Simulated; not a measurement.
A structure of Hf-slab on MoSe2 (a run towards one local minimum of the spacing) (MoSe2 trigonal-prismatic (1H); facing atoms over hollows or bridges; layers strained to one cell) off equilibrium:

```yaml
crystal:
  lattice:
    - [3.28228, 0.00000, 0.00000]
    - [-1.64114, 2.84254, 0.00000]
    - [0.00000, 0.00000, 31.74000]
  atoms:
    - { symbol: Se, position: [0.66667, 0.33333, 0.28355] }
    - { symbol: Mo, position: [0.33333, 0.66667, 0.33617] }
    - { symbol: Se, position: [0.66667, 0.33333, 0.38878] }
    - { symbol: Hf, position: [0.33333, 0.66667, 0.48015] }
    - { symbol: Hf, position: [0.00000, 0.00000, 0.55892] }
    - { symbol: Hf, position: [0.33333, 0.66667, 0.63768] }
    - { symbol: Hf, position: [0.00000, 0.00000, 0.71645] }
```

All values below come from PBE+D3(BJ) (plane waves to 420 eV, PAW). Scalar-relativistic, without spin–orbit coupling; the runs are not spin-polarised. Its k-point mesh 15×15×1, Fermi–Dirac width 0.05 eV. A dipole correction is on.

Problem. What forces act on the atoms (eV/Å, in the order given)?

Solution. 
| atom | Fx | Fy | Fz |
|---|---|---|---|
| Se1 | 0.000 | 0.000 | -0.170 |
| Mo2 | 0.000 | 0.000 | -0.190 |
| Se3 | 0.000 | 0.000 | 0.943 |
| Hf4 | 0.000 | 0.000 | 0.198 |
| Hf5 | 0.000 | 0.000 | -0.869 |
| Hf6 | 0.000 | 0.000 | 0.886 |
| Hf7 | 0.000 | 0.000 | -0.799 |
